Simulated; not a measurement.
## BeSe: response to strain

Take BeSe in the zinc blende structure (space group F-43m, No. 216) as the base.

```yaml
crystal:
  lattice:
    - [0.00000, 2.58878, 2.58878]
    - [2.58878, 0.00000, 2.58878]
    - [2.58878, 2.58878, 0.00000]
  atoms:
    - { symbol: Be, position: [0.00000, 0.00000, 0.00000] }
    - { symbol: Se, position: [0.25000, 0.25000, 0.25000] }
```

Cartesian axes are those of the cell as printed.

Strains are applied to the cell and any free atomic positions relax.

Calculations: PBE (PAW; 420 eV plane waves; without spin-orbit coupling).

Notes on the quantities. energy relative to the base: free energy F.

| variant | smallest direct gap | band gap | volume per atom | energy relative to the base |
|---|---|---|---|---|
| base | 4.22 eV | 2.67 eV | 17.35 Å³ | 0 meV/atom |
| tensor shear ε_xy = +1.71 % | ? | ? | 17.34 Å³ | ? |
| tensor shear ε_xy = +1.14 % | 4.10 eV | 2.57 eV | 17.35 Å³ | +1.9 meV/atom |
| tensor shear ε_xy = +2.00 % | 3.95 eV | 2.47 eV | 17.34 Å³ | +5.7 meV/atom |
| tensor shear ε_xy = +0.57 % | 4.17 eV | 2.63 eV | 17.35 Å³ | +0.5 meV/atom |
| tensor shear ε_xy = +0.29 % | 4.20 eV | 2.65 eV | 17.35 Å³ | +0.1 meV/atom |
| tensor shear ε_xy = +0.86 % | 4.14 eV | 2.60 eV | 17.35 Å³ | +1.1 meV/atom |
| tensor shear ε_xy = +1.43 % | 4.05 eV | 2.54 eV | 17.35 Å³ | +2.9 meV/atom |

Question: What belongs in the blanks?

Answer: 
- tensor shear ε_xy = +1.71 %, smallest direct gap: 4.00 eV
- tensor shear ε_xy = +1.71 %, band gap: 2.51 eV
- tensor shear ε_xy = +1.71 %, energy relative to the base: +4.2 meV/atom

Stability against distortions was not tested.
